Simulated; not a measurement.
**Response to strain in WSe2**

The reference is WSe₂ (space group P6_3/mmc, No. 194; a = 3.2305 Å, c = 12.4111 Å; layered, stacked along the Cartesian z axis). Axes: x lies along a and z along c of the hexagonal cell.

Strains are applied to the cell and any free atomic positions relax.

Level of theory: PBEsol-D3(BJ) (plane waves to 420 eV, PAW, without spin-orbit coupling).

Candidates:
(a) uniaxial strain ε_xx = −1.80 %
(b) uniaxial strain ε_xx = −1.20 %
(c) uniaxial strain ε_xx = −0.60 %
(d) uniaxial strain ε_xx = −3.00 %

Notes on the quantities. energy relative to the base: free energy F.

Problem. Order them by energy relative to the base, highest first.

Solution. (d) uniaxial strain ε_xx = −3.00 % (+13 meV/atom), (a) uniaxial strain ε_xx = −1.80 % (+4.5 meV/atom), (b) uniaxial strain ε_xx = −1.20 % (+2.0 meV/atom), (c) uniaxial strain ε_xx = −0.60 % (+0.5 meV/atom)

Whether these cells are dynamically stable was not tested.

The program is a quantum-chemistry and plane-wave code.
